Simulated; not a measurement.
The starting structures come from a database of crystals and need not be the phases stable at ambient conditions.

By PBEsol, the system below comes out a metal.

Number of open channels of spin up (imposed ferromagnetic order) at the Fermi level over the two-dimensional zone of VPt3 (Pm-3m, Cu3Au type, not sure to be the ambient phase, 4 atoms a cell, 14.8 Å³ an atom, -6 GPa at this level), current along the normal of (001), in fractions of the in-plane reciprocal vectors; no spin-orbit coupling.

All values below come from PBEsol (plane waves, PAW).

```
|444422222400400422222444|
|444422202240404220222444|
|444222604668486640622244|
|222244222444644422244222|
|222242442444844424424222|
|222624466688888666442622|
|620024646688888664642002|
|422422669444644496622422|
|042644664466666446644624|
|004644884666666648844640|
|000844884669996648844800|
|444468886669996668886444|
|000844884669996648844800|
|004644884666666648844640|
|042644664466666446644624|
|422422669444644496622422|
|620024646688888664642002|
|222624466688888666442622|
|222242442444844424424222|
|222244222444644422244222|
|444222604668486640622244|
|444422202240404220222444|
|444422222400400422222444|
|844422264000400046222444|
```
Scale: ten equal steps from 1 (start of '0') to 6 (end of '9'), in the order '0123456789'; x runs from -0.500 to 0.458, y from -0.500 (bottom) to 0.458 (top).

Q: The cell's area is 15.22 Å². Estimate the mean number of channels and the conductance per area of one spin.

A: Mean 3.01 channels, 0 % of the zone closed; G/A = 3.874 × 10⁻⁵ S × 3.01 / 15.22 Å² = 0.77 × 10¹⁵ S/m².
